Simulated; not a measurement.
A structure of tetragonal WSi2 (0 0 1) on 3C silicon carbide (0 0 1) (film strained to the substrate, faces as cut) off equilibrium:

```
CELL_PARAMETERS angstrom
      3.09713     0.00000     0.02138
      0.00000     3.09713    -0.01413
      0.71791    -0.64728    29.21086
ATOMIC_POSITIONS crystal
  C  0.03758 0.50501 0.10549
  C  0.54821 0.98361 0.03137
  C  0.00027 0.54707 0.25494
  C  0.51990 0.02755 0.18020
  C  0.94953 0.57095 0.40401
  C  0.47675 0.06066 0.32984
  Si 0.03050 0.01504 0.14289
  Si 0.54814 0.49318 0.06844
  Si 0.98865 0.05611 0.29236
  Si 0.51140 0.53730 0.21758
  Si 0.46094 0.56960 0.36698
  W  0.87392 0.37232 0.64738
  Si 0.36141 0.88129 0.69578
  Si 0.93318 0.06520 0.44240
  W  0.41239 0.85671 0.50703
  Si 0.89834 0.36608 0.55113
  Si 0.38648 0.86301 0.59882
  W  0.82127 0.44968 0.92916
  Si 0.04496 0.96848 0.99304
  Si 0.85441 0.38924 0.74061
  W  0.34318 0.90297 0.78897
  Si 0.83172 0.41678 0.83742
  Si 0.33176 0.93727 0.88494
```

Method: PBE (plane waves to 420 eV, PAW). No spin–orbit coupling; the runs are not spin-polarised. Its k-point mesh 10×10×1, Fermi–Dirac width 0.05 eV.

**Question.** What forces act on the atoms (eV/Å, in the order given), and what is the pressure?

**Answer.** 
```
atom      Fx      Fy      Fz
----  ------  ------  ------
C1     0.009  -0.015   0.115
C2    -0.675  -0.033   0.136
C3    -0.030  -0.051  -0.010
C4     0.004  -0.051   0.005
C5    -0.014  -0.737  -0.102
C6    -0.053   0.028  -0.169
Si7   -0.069   0.022   0.008
Si8   -0.208   0.024   0.054
Si9   -0.034  -0.083   0.041
Si10  -0.054  -0.022   0.032
Si11   0.048  -0.170  -0.065
W12    0.041  -0.056   0.253
Si13   0.068   0.016  -0.674
Si14   0.044   0.805  -0.466
W15    0.014   0.177   1.586
Si16   0.052  -0.123  -0.079
Si17   0.005   0.120   0.173
W18    0.187  -0.058  -1.574
Si19   0.785   0.035   0.381
Si20  -0.037   0.080   0.637
W21   -0.082   0.096  -0.225
Si22   0.121   0.068  -0.179
Si23  -0.121  -0.072   0.121
```

Pressure: 3.15 GPa.
